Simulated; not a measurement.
Consider PtS$_{2}$ in the CdI2 type structure (space group P-3m1, No. 164; a = 3.559 Å, c = 4.385 Å, as relaxed with PBEsol-D3(BJ), which makes c much shorter than measured; layered).

Perturbation: a free-standing slab of 1 layer (3 atoms, 3 a layer) is cut normal to the stacking axis, with 15 Å of vacuum and the in-plane cell relaxed.

Levels (PAW): PBEsol-D3(BJ) (420 eV, spin-orbit coupling left out); r2SCAN (500 eV, scalar-relativistic without spin-orbit coupling).

The geometry is relaxed with PBEsol-D3(BJ).

| Property | Result |
|---|---|
| PBEsol-D3(BJ) lowest conduction level above the VBM at special points | K 2.20 eV; M 2.99 eV; Γ 3.37 eV |
| PBEsol-D3(BJ) smallest direct gap | 1.94 eV |
| PBEsol-D3(BJ) width of the top valence band | 1.49 eV |

With r2SCAN at the same geometry, the lowest conduction level above the VBM at special points changes from K 2.20 eV; M 2.99 eV; Γ 3.37 eV to K 2.47 eV; M 3.27 eV; Γ 3.62 eV; the smallest direct gap increases by 0.30 eV to 2.24 eV; the width of the top valence band remains 1.49 eV.

Single points use the geometry relaxed with PBEsol-D3(BJ). With Pt present, leaving out spin-orbit coupling can change the band edges. Stability against distortions was not tested. All final runs are without spin polarisation.
